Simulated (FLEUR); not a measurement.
**FLEUR on TmIr (P4mm, 2 atoms in the cell)**

The first run did not converge. Several remedies were tried. Method: DFT, PBEsol, all-electron FLAPW (FLEUR), scalar-relativistic valence.

The input file:

```xml
<?xml version="1.0" encoding="UTF-8" standalone="no"?>
<fleurInput fleurInputVersion="0.39">
   <comment>
      scf TmIr                                                                                            
   </comment>
   <calculationSetup>
      <cutoffs Kmax="4.0" Gmax="16.0" GmaxXC="16.0" numbands="0"/>
      <scfLoop itmax="60" minDistance="0.00001" maxIterBroyd="40" imix="Anderson" alpha="0.05" precondParam="0.0" spinf="2.0"/>
      <coreElectrons ctail="T" frcor="F" kcrel="0" coretail_lmax="0"/>
      <xcFunctional name="PBEs" relativisticCorrections="F"/>
      <magnetism jspins="2"/>
      <soc l_soc="F" theta="0.0" phi="0.0" spav="F"/>
      <expertModes spex="0" secvar="F"/>
      <geometryOptimization l_f="T" forcealpha="1.0" forcemix="BFGS" epsdisp="0.00001" epsforce="0.00001"/>
      <ldaU l_linMix="F" mixParam="0.05" spinf="1.0"/>
   </calculationSetup>
   <cell>
      <bzIntegration valenceElectrons="38.0" mode="hist" fermiSmearingEnergy="0.00367493">
         <kPointListSelection listName="default-1"/>
         <!-- k-points included here -->
         <xi:include xmlns:xi="http://www.w3.org/2001/XInclude" href="kpts.xml"> </xi:include>
      </bzIntegration>
      <!-- symmetry operations included here -->
      <xi:include xmlns:xi="http://www.w3.org/2001/XInclude" href="sym.xml"> </xi:include>
      <bulkLattice scale="1.0">
         <bravaisMatrix>
            <row-1>    6.3620464575000000     0.0000000000000000     0.0000000000000000</row-1>
            <row-2>    0.0000000000000000     6.3620464575000000     0.0000000000000000</row-2>
            <row-3>    0.0000000000000000     0.0000000000000000     6.3620464575000000</row-3>
         </bravaisMatrix>
      </bulkLattice>
   </cell>
   <atomSpecies>
      <species name="Thulium (T2.000" element="Tm" atomicNumber="69">
         <mtSphere radius="2.55" gridPoints="879" logIncrement="0.015"/>
         <atomicCutoffs lmax="10" lnonsphr="8"/>
         <electronConfig flipSpins="F">
            <coreConfig>(1s1/2) (2s1/2) (2p1/2) (2p3/2) (3s1/2) (3p1/2) (3p3/2) (4s1/2) (3d3/2) (3d5/2) (4p1/2) (4p3/2) (4d3/2) (4d5/2)</coreConfig>
            <valenceConfig>(5s1/2) (5p1/2) (5p3/2) (6s1/2) (4f5/2) (4f7/2)</valenceConfig>
            <stateOccupation state="(4f5/2)" spinUp="3.0" spinDown="2.5714285714286"/>
            <stateOccupation state="(4f7/2)" spinUp="4.0" spinDown="3.4285714285714"/>
         </electronConfig>
         <energyParameters s="6" p="6" d="5" f="4"/>
         <lo type="SCLO" l="0" n="5" eDeriv="0"/>
         <lo type="SCLO" l="1" n="5" eDeriv="0"/>
      </species>
      <species name="Iridium (Ir)" element="Ir" atomicNumber="77">
         <mtSphere radius="2.55" gridPoints="879" logIncrement="0.015"/>
         <atomicCutoffs lmax="10" lnonsphr="8"/>
         <electronConfig flipSpins="F">
            <coreConfig>(1s1/2) (2s1/2) (2p1/2) (2p3/2) (3s1/2) (3p1/2) (3p3/2) (4s1/2) (3d3/2) (3d5/2) (4p1/2) (4p3/2) (5s1/2) (4d3/2) (4d5/2) (4f5/2) (4f7/2)</coreConfig>
            <valenceConfig>(5p1/2) (5p3/2) (6s1/2) (5d3/2) (5d5/2)</valenceConfig>
            <stateOccupation state="(5d3/2)" spinUp="1.4" spinDown="1.4"/>
            <stateOccupation state="(5d5/2)" spinUp="2.1" spinDown="2.1"/>
         </electronConfig>
         <energyParameters s="6" p="6" d="5" f="5"/>
         <lo type="SCLO" l="1" n="5" eDeriv="0"/>
      </species>
   </atomSpecies>
   <atomGroups>
      <atomGroup species="Thulium (T2.000">
         <relPos label="                   1">1.000/2.000 1.000/2.000 -.4851480000</relPos>
         <force calculate="T" relaxXYZ="TTT"/>
      </atomGroup>
      <atomGroup species="Iridium (Ir)">
         <relPos label="                   2">.0000000000 .0000000000 .0000000000</relPos>
         <force calculate="T" relaxXYZ="TTT"/>
      </atomGroup>
   </atomGroups>
   <output dos="F" band="F" slice="F">
      <checks vchk="F" cdinf="F"/>
      <bandDOS minEnergy="-.5*Htr" maxEnergy="0.5*Htr" sigma="0.015" storeEVData="T"/>
      <vacuumDOS vacdos="F" integ="F" star="F" nstars="0" locx1="0.0" locy1="0.0" locx2="0.0" locy2="0.0" nstm="0" tworkf="0.0"/>
      <unfoldingBand unfoldBand="F" supercellX="1" supercellY="1" supercellZ="1"/>
      <plotting iplot="0" polar="F">
         <plot TwoD="T" vec1="  1.0  0.0  0.0" vec2="  0.0  1.0  0.0" vec3="  0.0  0.0  1.0" zero="  0.0  0.0  0.0" file="plot"/>
      </plotting>
      <chargeDensitySlicing numkpt="0" minEigenval="0.0" maxEigenval="0.0" nnne="0" pallst="F"/>
      <specialOutput eonly="F"/>
      <magneticCircularDichroism mcd="F" energyLo="-10.0" energyUp="0.0"/>
   </output>
  <!-- We include the file relax.xml here to enable relaxations (see documentation) -->
  <xi:include xmlns:xi="http://www.w3.org/2001/XInclude" href="relax.xml"> <xi:fallback/> </xi:include>
</fleurInput>

<!--
Command line when calling inpgen (only for documentation purposes):
inpgen -f inp.txt

Initial (original) inpgen input (only for documentation purposes):
scf TmIr
&input film=f /
6.3620464575 0.0000000000 0.0000000000
0.0000000000 6.3620464575 0.0000000000
0.0000000000 0.0000000000 6.3620464575
1.0
1.0 1.0 1.0

2
69 0.5000000000 0.5000000000 0.5148520000 : 2.00
77 0.0000000000 0.0000000000 0.0000000000 : 0.00

&comp jspins=2 /
&exco xctyp='PBEs' /
&kpt div1=4 div2=4 div3=4 gamma=t /
&end /
-->
```

The program printed (abridged):

```
 Iteration:     1   Distance:     167.85030990 me/bohr^3
 Iteration:     2   Distance:      55.87332926 me/bohr^3
 Iteration:     3   Distance:      12.80200134 me/bohr^3
 Iteration:     4   Distance:      11.73956178 me/bohr^3
 Iteration:     5   Distance:      29.80212212 me/bohr^3
   [... 51 lines left out ...]
 Iteration:    57   Distance:       0.02057319 me/bohr^3
 Iteration:    58   Distance:       0.01154290 me/bohr^3
 Iteration:    59   Distance:       0.00903309 me/bohr^3
 Iteration:    60   Distance:       0.00220525 me/bohr^3
 Run finished successfully
 Stop message:
   all done

[file out, last iteration]
             iter=     60
[...]
          total density-effective poten   -5.4633001146E+04
          total charge density-energy d   -6.2672013727E+02
 Updated energy parameters for spin:           1
 Updated energy parameters for spin:           2
[...]
 fermi energy and band-weighting factors:

[...]
FERMIE:
   [... lines left out ...]
          first approx. to ef    (T=0)  :   0.448366 htr   (energy of the highest occ. eigenvalue)
FERHIS:  Fermi-Energy by histogram:
          bandgap                     :   0.000444 htr
          charge neutrality (T=0)     :   0.031250    (zero if the highest occ. eigenvalue is "entirely" occupied)
     EF_NEWTON:  Adjust Fermi-Energy by Newton-Method.
 Direct bandgap for spin            1 :    9.9387318060711327E-003  Htr
 Direct bandgap for spin            2 :    3.0884248811394177E-003  Htr
 ---->    free energy=                    -31431.0253477797 htr
   [... lines left out ...]
SPIN-2 FORCE FOR ATOM TYPE=  2  X=  0.000   Y=  0.000   Z=  0.000      FX_SP = 0.000000 FY_SP = 0.000000 FZ_SP = 0.001944
 ***** TOTAL FORCES ON ATOMS *****
 TOTAL FORCE FOR ATOM TYPE=  1  X=  3.181   Y=  3.181   Z= -3.087
                       FX_TOT= 0.000000 FY_TOT= 0.000000 FZ_TOT=-0.004894
 TOTAL FORCE FOR ATOM TYPE=  2  X=  0.000   Y=  0.000   Z=  0.000
                       FX_TOT= 0.000000 FY_TOT= 0.000000 FZ_TOT= 0.004907
No new postions, force convergence required= 0.00001; max force distance= 0.00000
---->    distance of charge densities for spin  1                 it=   60:     0.000124 me/bohr**3
---->    distance of charge densities for spin  2                 it=   60:     0.002195 me/bohr**3
---->    distance of charge densities for it=   60:     0.002191 me/bohr**3
---->    distance of spin densities for it=   60:     0.002205 me/bohr**3
GENERALIZED ANDERSON MIXING: alpha=   0.05000 History-length=20
     ******* it= 60  is completed********
```

**Question.** Which changes of the SCF settings fix it?

**Answer.** One answer among several that fit: Convergence came with: itmax: 60 → 200; imix: Anderson → Pulay; maxIterBroyd: 40 → 99; fermiSmearingEnergy: 0.00367493 Htr → 0.00734986 Htr. The first three agree within 1 meV/atom. The run with doubled smearing ends at a clearly lower free energy (-427641.0851 against -427640.8854 eV/atom) and a slightly different moment. It is a run at a higher electronic temperature, so its energy shouldn't be compared with the others.

```json
[
 {"change": "itmax: 60 → 200", "ending": "converged", "iterations": "68", "energy (eV/atom)": "-427640.8854", "net moment (μB/atom)": "0.74"},
 {"change": "alpha: 0.05 → 0.3", "ending": "not converged", "iterations": "60", "energy (eV/atom)": "–", "net moment (μB/atom)": "–"},
 {"change": "imix: Anderson → Pulay", "ending": "converged", "iterations": "56", "energy (eV/atom)": "-427640.8854", "net moment (μB/atom)": "0.74"},
 {"change": "maxIterBroyd: 40 → 99", "ending": "converged", "iterations": "55", "energy (eV/atom)": "-427640.8854", "net moment (μB/atom)": "0.74"},
 {"change": "fermiSmearingEnergy: 0.00367493 Htr → 0.00734986 Htr", "ending": "converged", "iterations": "31", "energy (eV/atom)": "-427641.0851", "net moment (μB/atom)": "0.77"}
]
```

The starting cell comes from a database of computed structures (which also holds hypothetical and non-ambient phases and stackings), without a prior relaxation at this level. Its lattice was rescaled by up to half a per cent. One atom was moved a little off its site on purpose. Spin-orbit coupling is off.
